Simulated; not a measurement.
# Hypothetical P4_32_12 C, pressure series

Start from C (space group P4_32_12, No. 96; a hypothetical phase, not in the database extracts checked).

C has the tetragonal space group P4₃2₁2 (No. 96), Pearson symbol tP12. Cell: a = 3.802 Å, b = 3.802 Å, c = 4.681 Å, α = 90.00°, β = 90.00°, γ = 90.00°. C1 on 4a has 4 C at 1.572 Å. C2 on 8b is surrounded by 4 C at 1.572–1.611 Å. (Neighbours: up to the widest gap in distance over summed covalent radii, below 1.35, at either atom.)

Cell and atoms are relaxed at each pressure.

Levels (PAW): PBE (420 eV, no spin-orbit coupling); PBEsol (420 eV, without spin-orbit coupling).

The base cell above is that of PBE; each level relaxes its own structures.

```json
[
 {"case": "pressure −2 GPa", "shortest interatomic distance, PBE": "2.976 bohr", "shortest interatomic distance, PBEsol": "2.961 bohr"},
 {"case": "pressure −1 GPa", "shortest interatomic distance, PBE": "2.974 bohr", "shortest interatomic distance, PBEsol": "2.958 bohr"},
 {"case": "pressure 0.3 GPa", "shortest interatomic distance, PBE": "2.971 bohr", "shortest interatomic distance, PBEsol": "2.956 bohr"},
 {"case": "pressure 0.7 GPa", "shortest interatomic distance, PBE": "2.970 bohr", "shortest interatomic distance, PBEsol": "2.955 bohr"},
 {"case": "pressure 1.5 GPa", "shortest interatomic distance, PBE": "2.968 bohr", "shortest interatomic distance, PBEsol": "2.953 bohr"},
 {"case": "pressure 3 GPa", "shortest interatomic distance, PBE": "2.964 bohr", "shortest interatomic distance, PBEsol": "2.950 bohr"},
 {"case": "pressure 5 GPa", "shortest interatomic distance, PBE": "2.960 bohr", "shortest interatomic distance, PBEsol": "2.946 bohr"},
 {"case": "pressure 7.5 GPa", "shortest interatomic distance, PBE": "2.955 bohr", "shortest interatomic distance, PBEsol": "2.940 bohr"},
 {"case": "pressure 10 GPa", "shortest interatomic distance, PBE": "2.949 bohr", "shortest interatomic distance, PBEsol": "2.935 bohr"}
]
```

PBE lies above PBEsol in every row, by about 0.015 bohr. They put the cases in the same order.

Load acts through the strain it causes; cell and atoms are relaxed under it. No phonon test of stability was made. No other phases were tried under pressure.
